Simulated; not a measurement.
We consider rock-salt TbN, described by PBEsol (plane waves, PAW).

Settings: plane-wave cutoff 520 eV, 20×20×20 k mesh, Fermi–Dirac smearing 0.05 eV, spin-polarised with parallel moments, scalar-relativistic PAW data made under PBE.

Energies at three volumes about the minimum:

| V (Å³/atom) | E − E_lowest (meV/atom) |
|---|---|
| 13.692 | 2.99 |
| 13.972 | 0.00 |
| 14.251 | 2.71 |

Question: Fit a parabola by hand: where is the minimum, and what is the bulk modulus?

Answer: Slopes: (0.00 − 2.99)/(13.972 − 13.692) = -10.679 and (2.71 − 0.00)/(14.251 − 13.972) = 9.713 meV/Å³. Curvature E″ = 2 × (9.713 − (-10.679))/(14.251 − 13.692) = 72.959 meV/Å⁶. From the middle of the first interval, the slope vanishes at V0 = 13.8320 − (-10.679)/72.959 = 13.978 Å³/atom. B = V0 E″ = 13.978 × 72.959 meV/Å³ × 0.1602 GPa per meV/Å³ = 163 GPa. The full Birch–Murnaghan fit to all volumes gives V0 = 13.974 Å³/atom and B0 = 163 GPa.

Measured, for comparison: equilibrium volume per atom 14.90 Å³/atom (temperature not stated, not corrected to a static lattice; as tabulated in Natali et al. (2013), arXiv:1208.2410). Computed (rounded) less measured: equilibrium volume per atom -6.2 %.

Note: the magnetic order was assumed, not searched for or taken from measurement; the 4f shell is treated without U or exact exchange, so its levels and filling can be wrong; the volume lies 7 % below that of the published cell.
